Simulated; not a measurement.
# GaN: response to strain

Consider GaN in the wurtzite structure (space group P6_3mc, No. 186).

```
CELL_PARAMETERS angstrom
      3.18258     0.00000     0.00000
     -1.59129     2.75619     0.00000
      0.00000     0.00000     5.18543
ATOMIC_POSITIONS crystal
  Ga 0.33333 0.66667 0.00019
  Ga 0.66667 0.33333 0.50019
  N  0.33333 0.66667 0.37681
  N  0.66667 0.33333 0.87681
```

Cartesian axes are those of the cell as printed.

Strains are applied to the cell and any free atomic positions relax.

Calculations: PBEsol, scalar-relativistic without spin-orbit coupling.

Notes on the quantities. energy relative to the base: free energy F.

```tsv
uniaxial strain ε_zz (%)	energy relative to the base (meV/atom)
0	0.0
0.6	0.5
1.2	1.9
1.8	?
2.4	7.6
3	11.8
```

Problem. Fit ΔE = Aε² + Bε³ (ε in %) to the rows shown and predict the withheld row.

Solution. Least squares on the printed values gives A = 1.34 and B = -0.011 meV/atom (largest residual 0.0 meV/atom); this predicts 4.3 meV/atom, and the run gives 4.3 meV/atom, in agreement.

No phonon test of stability was made.
